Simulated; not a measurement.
**WSe2 under a change: one layer a cell, next layer not shifted, start P-6m2**

Take WSe2 in the 2H-MoS2 type structure (space group P6_3/mmc, No. 194; a = 3.231 Å, c = 12.411 Å; layered, stacked along the Cartesian z axis) as the base.

It is then changed as follows: the layers are restacked (one layer a cell, next layer not shifted, start P-6m2; a/√3 is a third of the long diagonal of a hexagonal layer's cell, and shifts in brackets are in units of the in-plane vectors) and relaxed.

Level of theory: PBEsol-D3(BJ), PAW, 420 eV (without spin-orbit coupling). Settings: 12×12×5 k-points, 0.05 eV Fermi–Dirac smearing, for the changed cell.

- Volume per atom = 20.64 Å³ (base 18.70 Å³)
- Density = 9.17 g/cm³ (base 10.12 g/cm³)
- Shortest interatomic distance = 2.511 Å (base 2.511 Å)
- Energy relative to the base (σ→0) = +61 meV/atom
- Band gap = 1.13 eV (base 0.67 eV)
- Gap character (in this cell's own zone, which can be folded) = indirect, A → K–Γ (47 % along)

Final structure:

```xyz
3
Lattice="3.2317 0.0000 0.0000 -1.6158 2.7987 0.0000 0.0000 0.0000 6.8460" Properties=species:S:1:pos:R:3 pbc="T T T"
Se     1.6158     0.9329     1.7421
W      0.0000     1.8658     3.4230
Se     1.6158     0.9329     5.1038
```

Spin-orbit coupling, missing from the scalar runs, can matter with W. Stability against distortions was not tested. k-point labels follow each cell's own Brillouin zone.
